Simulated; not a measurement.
Base system: Ge₂Sb₂Te₅ (space group P-3m1, No. 164; a = 4.294 Å, c = 17.636 Å).

All numbers come from an electronic-structure code, PBE, PAW, cutoff 420 eV, no spin-orbit coupling, earlier PAW set.

One change was made to it. Results:

```
quantity                          base    after
-----------------------------  -------  -------
band gap                       0.53 eV  0.15 eV
shortest interatomic distance  3.000 Å  2.961 Å
```

Q: Name the change that was made.
A) pressure 0.9 GPa
B) pressure 2.1 GPa
C) pressure 4.5 GPa

A: B, pressure 2.1 GPa. For comparison, the band gap in the other runs: pressure 4.5 GPa gives zero; pressure 0.9 GPa gives 0.30 eV.

With Sb and Te present, leaving out spin-orbit coupling can change the band edges. Load acts through the strain it causes; cell and atoms are relaxed under it. No phonon test of stability was made. All final runs are without spin polarisation. The zero or small gap of Ge2Sb2Te5 under pressure 2.1 GPa, Ge2Sb2Te5 under pressure 4.5 GPa and Ge2Sb2Te5 under pressure 0.9 GPa can change with the level of theory.
